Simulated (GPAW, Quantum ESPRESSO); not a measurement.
A Quantum ESPRESSO input for a self-consistent single point of ZrPbO3 (P1, 5 atoms in the cell) (DFT, PBEsol, plane waves, GBRV 1.5 ultrasoft (PBESOL) pseudopotentials):

```fortran
&CONTROL
 calculation = 'scf'
 outdir = './work'
 pseudo_dir = './'
 tprnfor = .true.
 tstress = .true.
/
&SYSTEM
 ibrav = 0
 nat = 5
 ntyp = 3
 ecutwfc = 40
 ecutrho = 320
 occupations = 'smearing'
 smearing = 'fermi-dirac'
 degauss = 0.0036749
/
&ELECTRONS
 conv_thr = 1.0e-11
/
ATOMIC_SPECIES
Zr    91.2240  zr_pbesol_v1.uspp.F.UPF
Pb   207.2000  pb_pbesol_v1.uspp.F.UPF
O     15.9990  o_pbesol_v1.2.uspp.F.UPF
CELL_PARAMETERS {angstrom}
   4.2089300000     0.0000000000     0.0000000000
   0.0000000000     4.2089300000     0.0000000000
   0.0000000000     0.0000000000     4.2089300000
ATOMIC_POSITIONS {crystal}
Zr   -0.0042840000    0.0114000000    0.0040840000
Pb    0.5129360000    0.4954170000    0.5013100000
O     0.5010820000    0.0004780000    0.0037490000
O    -0.0016450000    0.4975030000   -0.0038240000
O    -0.0080900000   -0.0047980000    0.4946810000
K_POINTS {automatic}
5 5 5  0 0 0
```

### Question
Translate this input to GPAW.

### Answer
One input that does it (others would too):

```python
from ase import Atoms
from ase.units import GPa
from gpaw import GPAW, PW, FermiDirac

atoms = Atoms(['Zr', 'Pb', 'O', 'O', 'O'],
              cell=[[4.208930, 0.000000, 0.000000],
                    [0.000000, 4.208930, 0.000000],
                    [0.000000, 0.000000, 4.208930]],
              positions=[[-0.018031, 0.047982, 0.017189],
                         [2.158912, 2.085175, 2.109979],
                         [2.109019, 0.002012, 0.015779],
                         [-0.006924, 2.093955, -0.016095],
                         [-0.034050, -0.020194, 2.082078]],
              pbc=True)

calc = GPAW(mode=PW(900),
            xc='PBEsol',
            kpts=(5, 5, 5),
            occupations=FermiDirac(0.05),
            nbands=-6,
            convergence={'density': 1e-05, 'energy': 1e-05, 'bands': -4},
            symmetry={'symmorphic': False, 'tolerance': 0.0005},
            maxiter=100,
            txt='-')

atoms.calc = calc

energy = atoms.get_potential_energy()
print('Energy (eV):', round(energy, 6))
forces = atoms.get_forces()
print('Forces (eV/Ang):')
print(forces.round(5))
stress = atoms.get_stress()
print('Stress (GPa, Voigt):', (stress / GPa).round(4))
```

Basis settings and potentials, where a program has them, do not carry over. This input uses DFT PBEsol, plane waves, GPAW PAW datasets PBEsol (made by gpaw-setup).

The starting cell comes from a database of computed structures (which also holds hypothetical and non-ambient phases and stackings), without a prior relaxation at this level. Its atoms were displaced at random from the sites of space group no. 221.
